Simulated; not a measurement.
Effect of Hf on a Ti site on BaTiO3

Start from a 20-atom supercell of BaTiO₃ in the cubic perovskite structure (space group Pm-3m, No. 221; a = 4.019 Å) at its relaxed geometry.

The change: one Ti atom is replaced by Hf, atoms relaxed at fixed cell, starting from a slightly rattled geometry.

Calculations: unnamed code, PBE, PAW, cutoff 420 eV, no spin-orbit coupling, earlier PAW set. k-mesh 4×4×4 (Γ-centred); smearing 0.01 eV (Fermi–Dirac).

The pressure goes from zero to 7.9 GPa and the gap of the supercell rises by 0.78 eV to 2.57 eV. The total moment of the cell comes out as 0.0 μB and the largest displacement of a host atom from its site in the perfect cell is 0.15 Å. The mean distance from the defect site to its nearest host atoms increases by 0.06 Å, from 2.01 Å to 2.07 Å.

In so small a cell the defect repeats every few ångströms: this is an ordered compound, not a dilute defect. With Hf present, leaving out spin-orbit coupling can change the band edges. Seeded moments were not kept for Hf on a Ti site. Spin-polarised in the final run: Hf on a Ti site; the other runs are not. The host was held cubic, but the cell with Hf relaxed to a polar structure (R3m) with its Ti atoms off-centre, so the changes in gap and pressure mix the effect of Hf with that of the polar distortion. The defect cell is spin-polarised and ends with 0.0 μB. This is not the structure that BaTiO3 has at room temperature and ambient pressure.
